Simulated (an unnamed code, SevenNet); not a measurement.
# Corundum In2O3 (high-pressure phase): equilibrium lattice constant a by level of theory

No measured value is used here.

```
level (code)      value (Å)
---------------  ----------
SevenNet-l3i5         5.577
LDA (unnamed code)          5.461
PBEsol (unnamed code)       5.513
r²SCAN (unnamed code)  (withheld)
```

**Question.** What belongs in the gaps?

**Answer.** 
- r²SCAN (unnamed code), value (Å): 5.509

Cutoffs differ between the levels. The unnamed code's density-functional and Hartree–Fock values are scalar-relativistic unless marked +SOC, with PAW data made under PBE.

Machine-learned potentials (SevenNet-l3i5) are trained on DFT data: a solid inside that data is no test of them.
